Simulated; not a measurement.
Formation energy of V3Si (A15 (Cr3Si type), Pm-3n) from the elements: levels of theory

Subject: the formation energy of V3Si (A15 (Cr3Si type), Pm-3n) from the elements. Reaction: Si (diamond) + 3 V (bcc) → V3Si (A15 (Cr3Si type)). A negative value means that the right-hand side lies lower. The value is per atom of the solid.

V3Si (A15 (Cr3Si type), Pm-3n), 8 atoms in the cell; spin state with PBE: no moments. Conventional cell: a = 4.7021 Å, b = 4.7021 Å, c = 4.7021 Å, α = 90.00°, β = 90.00°, γ = 90.00°.

The program with PAW potentials; structures come from PBE relaxations, nuclei static, no net charge. The program runs with its default PAW set. Other levels take these structures. The lattices are those relaxed with PBE, so at other levels the solids can be strained, which adds to the spread. A dispersion term (D3(BJ), or D4 for r2SCAN) was computed beside these levels and is taken off wherever the name lacks it.

```tsv
Level	value (eV/atom)
PBE	-0.47
PBE+D3(BJ)	-0.53
LDA	-0.52
PBEsol	-0.52
RPBE	___
```

Task: What belongs in the gaps?

Result: 
- RPBE, value (eV/atom): -0.45

The levels span 0.08 eV/atom, from PBE+D3(BJ) (-0.53) to RPBE (-0.45).
